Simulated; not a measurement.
Start from BeSe in the zinc blende structure (space group F-43m, No. 216; a = 5.178 Å). Axes: x, y, z lie along the cube axes.

All numbers come from PBE, PAW, 420 eV (no SOC).

Strains are applied to the cell and any free atomic positions relax.

One change was made to it. Results:

| quantity | base | after |
|---|---|---|
| valence-band top at Γ (three highest levels, from the VBM) | 0.00, 0.00, 0.00 eV | 0.00, -0.16, -0.29 eV |
| shortest interatomic distance | 2.242 Å | 2.225 Å |
| band gap | 2.67 eV | 2.47 eV |

Q: What was done to the base?
(A) tensor shear ε_xy = +2.00 %
(B) tensor shear ε_xy = +0.29 %
(C) tensor shear ε_xy = +0.86 %
(D) tensor shear ε_xy = +1.14 %

A: A, tensor shear ε_xy = +2.00 %. For comparison, the band gap in the other runs: tensor shear ε_xy = +0.86 % gives 2.60 eV; tensor shear ε_xy = +1.14 % gives 2.57 eV; tensor shear ε_xy = +0.29 % gives 2.65 eV.

No phonon test of stability was made.
